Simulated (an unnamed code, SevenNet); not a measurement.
For LaSi2 (I4₁/amd, No. 141), the machine-learned potential SevenNet-0 (trained on PBE and PBE+U data) gives:

| Quantity | Result |
|---|---|
| lattice parameter a | 4.290 Å |
| lattice parameter c | 14.109 Å |

Q: What does r²SCAN-D4 (unnamed code, plane waves, PAW) give for the same quantities?

A: 
- lattice constant a: 4.356 Å (increases by 1.5 %)
- lattice parameter c: 13.666 Å (drops by 3.1 %)

Changes are worked out from the printed values.

Unless a cell is named, each level is at its own relaxed cell (SevenNet-0 21.64, r²SCAN-D4 21.61 Å³/atom).

The unnamed code's density-functional and Hartree–Fock values are scalar-relativistic unless marked +SOC, with PAW data made under PBE.
